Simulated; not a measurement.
Amorphous cells of 8 compositions: the gap between the highest filled and lowest empty level at the zone centre, by PBE and by a single point of r2SCAN on the same geometry (PBE, scalar-relativistic without spin-orbit coupling (plane waves to 420 eV, PAW); r2SCAN at 500 eV). The networks come from melt-quench runs on the CHGNet potential at compositions and starting densities chosen by hand, with anions pushed apart in the CHGNet dynamics, and DFT then relaxed them. The cells are small and were quenched far faster than real films, so single cells scatter. Defect or tail levels can set these gaps. The rows are the first to finish with both values and no moments.

```csv
cell,PBE gap x (eV),r2SCAN gap y (eV)
"A (B38N32, 1.97 g/cm3)",1.06,1.34
"B (B32N32H4, 1.95 g/cm3)",1.97,withheld
"C (Ta18O18N18, 8.63 g/cm3)",2.05,2.33
"D (Si27N40B4, 2.89 g/cm3)",2.27,2.67
"E (B32N36Si3, 2.05 g/cm3)",2.58,3.08
"F (Si30N40, 2.74 g/cm3)",2.64,3.09
"G (Si30O12N32, 2.53 g/cm3)",2.66,3.14
"H (Si24O36N8, 2.49 g/cm3)",2.69,3.22
```

Q: Fit a straight line through the 7 full rows and predict the withheld value for B (B32N32H4, 1.95 g/cm3).

A: Means: x = 2.279, y = 2.696. Slope = Σ(Δx Δy) / Σ(Δx²) = 2.379 / 2.073 = 1.15; the r.m.s. residual is 0.050. Prediction: 2.696 + 1.15 × (1.97 − 2.279) = 2.34. The run gave 2.36, 0.02 above the line.
